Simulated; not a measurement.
The structure below was relaxed with plane-wave PAW DFT at the PBE level (unnamed code 420 eV), spin-orbit coupling left out, earlier PAW set.

```yaml
crystal:
  lattice:
    - [0.00000, 2.83440, 2.83440]
    - [2.83440, 0.00000, 2.83440]
    - [2.83440, 2.83440, 0.00000]
  atoms:
    - { symbol: Pt, position: [0.25000, 0.25000, 0.25000] }
    - { symbol: Zn, position: [0.00000, 0.00000, 0.00000] }
```

Question: Find the space group and the Wyckoff positions.

Answer: Space group F-43m (No. 216); a = 5.669 Å, b = 5.669 Å, c = 5.669 Å, α = 90.00°, β = 90.00°, γ = 90.00°

```
atom  site  symmetry       x       y       z
----  ----  --------  ------  ------  ------
Pt      4d      -43m  0.7500  0.7500  0.7500
Zn      4a      -43m  0.0000  0.0000  0.0000
```

No phonon test of stability was made. All final runs are without spin polarisation. The cell was made from ZnS by this change: S → Pt; the result is a hypothetical phase, not in the database extracts checked.
